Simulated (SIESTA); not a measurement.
SIESTA run on Sr2MgGaSbO6 (P-1, 11 atoms in the cell): self-consistent single point.

Level of theory: GGA WC, numerical atomic orbitals DZP, PseudoDojo PBE standard norm-conserving potentials (rewritten from UPF to PSML) (SIESTA).

```xyz
11
Lattice="5.5061 0.0000 0.0000 -1.1698 5.9581 0.0000 -1.9646 -2.2132 5.3546" Properties=species:S:1:pos:R:3 pbc="T T T"
Sr    -0.7534     3.5798     2.3348
Sr     3.1250     0.1650     3.0198
Mg     2.7530     0.0000     0.0000
Ga     0.0000     0.0000     0.0000
Sb     2.1681     2.9790     0.0000
O      1.2068    -0.1398     1.3988
O      1.1649     3.8846     3.9558
O     -0.5809    -1.0224     4.3432
O      2.9526     4.7673     1.0114
O      3.6467     1.7391     0.9505
O     -1.2750     2.0057     4.4041
```

Reference input (self-consistent single point, DFT, LDA PW92, numerical atomic orbitals DZP, PseudoDojo LDA standard norm-conserving potentials (rewritten from UPF to PSML)): XC.functional = LDA; XC.authors = PW92; potentials = PseudoDojo LDA standard; PAO.BasisSize = DZP; PAO.EnergyShift = 0.005 Ry; MeshCutoff = 400 Ry; kgrid.MonkhorstPack = 4 3 3; OccupationFunction = MP; OccupationMPOrder = 1; ElectronicTemperature = 1160.45 K; MaxSCFIterations = 150; SCF.Mixer.Method = Pulay. This run's input differs from it in these lines:

```diff
@@ -1,2 +1,2 @@
-# files in the folder: Sr.psml Mg.psml Ga.psml Sb.psml O.psml (PseudoDojo LDA standard)
+# files in the folder: Sr.psml Mg.psml Ga.psml Sb.psml O.psml (PseudoDojo PBE standard)
 SystemName  Sr2MgGaSbO6
@@ -34,4 +34,4 @@
 
-XC.functional                LDA
-XC.authors                   PW92
+XC.functional                GGA
+XC.authors                   WC
 PAO.BasisSize                DZP
```

Log, with long lists cut:

```
        iscf     Eharris(eV)        E_KS(eV)     FreeEng(eV)     dDmax    Ef(eV) dHmax(eV)
   scf:    1   -10642.845976   -10702.936872   -10702.936872  1.689631 -6.437804 12.323219
   scf:    2   -10730.537053   -10719.139652   -10719.136868  0.266330 -6.179277  5.158155
   scf:    3   -10722.548771   -10722.337007   -10722.333148  0.198845 -5.723302  1.473948
   scf:    4   -10722.373902   -10722.426684   -10722.423241  0.045027 -5.856497  1.000170
   scf:    5   -10722.444990   -10722.456907   -10722.452845  0.028924 -5.804143  0.732072
   scf:    6   -10722.490077   -10722.475912   -10722.471743  0.030860 -5.833660  0.160444
   scf:    7   -10722.477454   -10722.477231   -10722.473045  0.006283 -5.834359  0.048603
   scf:    8   -10722.477158   -10722.477285   -10722.473110  0.002262 -5.826958  0.023236
   scf:    9   -10722.477291   -10722.477331   -10722.473153  0.001126 -5.826435  0.014559
   scf:   10   -10722.477346   -10722.477344   -10722.473166  0.000432 -5.825724  0.001784
   scf:   11   -10722.477344   -10722.477344   -10722.473167  0.000071 -5.825705  0.000426
SCF Convergence by DM+H criterion
max |DM_out - DM_in|         :     0.0000708252
max |H_out - H_in|      (eV) :     0.0004257758
SCF cycle converged after 11 iterations

Using DM_out to compute the final energy and forces

siesta: E_KS(eV) =           -10722.4773

siesta: E_KS - E_eggbox =    -10722.4773

siesta: Atomic forces (eV/Ang):
     1    0.029364   -0.127857   -0.187296
     2   -0.029364    0.127857    0.187296
     3    0.000000   -0.000000   -0.000000
     4   -0.000000   -0.000000    0.000000
     5   -0.000000   -0.000000   -0.000000
     6    0.136914    0.023744   -0.014664
     7   -0.136914   -0.023744    0.014664
     8    0.031185   -0.183849   -0.057003
     9   -0.031185    0.183849    0.057003
    10    0.133563   -0.285722    0.073846
    11   -0.133563    0.285722   -0.073846
   [... lines left out ...]
siesta: FreeEng =    -10722.473167
   [... lines left out ...]
siesta:     0.000415   -0.001420   -0.006584
siesta:    -0.001420    0.001827   -0.001544
siesta:    -0.006585   -0.001544   -0.005161

siesta: Cell volume =        175.661308 Ang**3

siesta: Pressure (static):
siesta:                Solid            Molecule  Units
siesta:           0.00001060         -0.00000528  Ry/Bohr**3
siesta:           0.00097330         -0.00048458  eV/Ang**3
siesta:           1.55939585         -0.77638516  kBar
```

The run converged in 11 iterations. Against the reference run the pressure goes from -3.66 to 0.16 GPa, the largest force goes from 0.308 to 0.324 eV/Å and the gap on the mesh goes from 0.138 to 0.130 eV. The full log also holds: “xc_check: WARNING: Pseudopotential generated with GGA PBE functional”.

The starting cell comes from a database of computed structures (which also holds hypothetical and non-ambient phases and stackings), without a prior relaxation at this level. Spin-orbit coupling is off. Values carry the incompleteness of an atom-centred basis. The basis of the alkali or alkaline-earth atoms may lack their empty d shell, which can raise the gap.

Cost on one core of a shared machine: roughly 2 min.
